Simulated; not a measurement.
Start from AlAs in the zinc blende structure (space group F-43m, No. 216; a = 5.6743 Å).

The other end (x = 1) is GaAs in the zinc blende structure (space group F-43m, No. 216): 22.66 Å³/atom, gap 0.42 eV.

Level of theory: PBEsol (plane waves to 420 eV, PAW, no spin-orbit coupling), earlier PAW set.

Base values:

The valence-band top at Γ comes out as 0.00, 0.00, 0.00 eV. The volume per atom is 22.84 Å³.

It is then changed as follows: Ga replaces 75.0 % of the Al, ordered in a cell of 8 atoms (starting symmetry Amm2) and fully relaxed.

Starting cell:

```xyz
8
Lattice="0.0000 -2.8315 -2.8315 -5.6631 2.8315 -2.8315 5.6631 2.8315 -2.8315" Properties=species:S:1:pos:R:3 pbc="T T T"
As    -1.4158     1.4158    -4.2473
As     1.4158     4.2473    -4.2473
As     1.4158     1.4158    -1.4158
As     4.2473     1.4158    -4.2473
Al     0.0000     0.0000     0.0000
Ga     2.8315     0.0000    -2.8315
Ga     2.8315     2.8315    -5.6631
Ga     0.0000     2.8315    -2.8315
```

Problem. How does this affect the valence-band top at Γ?

Solution. The valence-band top at Γ (three highest levels, from the VBM) goes from 0.00, 0.00, 0.00 eV to 0.00, -0.01, -0.01 eV.

Problem. How does this affect the mean first-shell distances?

Solution. The mean first-shell distances is Al–As 2.452 Å (end compound 2.457 Å), Ga–As 2.453 Å (end compound 2.451 Å).

Problem. What does the calculation give for the volume per atom after the change?

Solution. The volume per atom shrinks by 0.125 Å³, from 22.84 Å³ to 22.71 Å³.

Problem. Estimate the effect on the gap character.

Solution. The gap character (in this cell's own zone, which can be folded) amounts to direct at Γ.

Each cell is one ordered arrangement of few atoms, which overstates ordering effects compared with a random alloy. No phonon test of stability was made. k-point labels follow each cell's own Brillouin zone.

The program is a quantum-chemistry and plane-wave code.
